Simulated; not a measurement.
Start from Sn (space group I4_1/amd, No. 141; a = 5.8329 Å, c = 3.1581 Å).

The values are results of PBEsol (PAW, scalar-relativistic without spin-orbit coupling), not measurements.

Base values:

The band gap is zero and the volume per atom is 26.86 Å³.

Modification: every Sn is replaced by C, then cell and atoms are relaxed.

Q: What happens to the hole mass, band gap, volume per atom and gap character?

A: The hole mass (degenerate bands, along [100]) comes out as 0.29, 0.29, 0.52 mₑ (at Γ); the band gap changes from zero to 4.03 eV; the volume per atom decreases by 21.25 Å³ (26.86 Å³ → 5.61 Å³); the gap character comes out as indirect, Γ → Γ–X (75 % along).

Effective masses come from finite differences of ±0.01 Å⁻¹. No phonon test of stability was made. C (to Fd-3m) changed shape or symmetry markedly on relaxing and may have left the parent's structure type. k-point labels follow each cell's own Brillouin zone.
